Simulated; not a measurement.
SnS, response to strain

Start from SnS in the GeS type structure (space group Pnma, No. 62; a = 11.155 Å, b = 4.000 Å, c = 4.261 Å). Axes: x, y, z lie along a, b, c of the conventional cell.

Strains are applied to the cell and any free atomic positions relax; under biaxial strain the out-of-plane vector relaxes too.

Method: plane-wave PAW DFT at the PBE-D3(BJ) level (unnamed code 420 eV), no spin-orbit coupling, earlier PAW set.

Candidates:
(a) biaxial strain −2.29 %, plane normal [001], relaxed out of plane
(b) uniaxial strain ε_zz = +2.81 %
(c) uniaxial strain ε_yy = −1.38 %

Base values:

```
Quantity   Result
--------  -------
Band gap  0.70 eV
```

Task: Order them by band gap, highest first.

Result: (b) uniaxial strain ε_zz = +2.81 % (0.82 eV), (a) biaxial strain −2.29 %, plane normal [001], relaxed out of plane (0.64 eV), (c) uniaxial strain ε_yy = −1.38 % (0.53 eV)

No phonon test of stability was made.
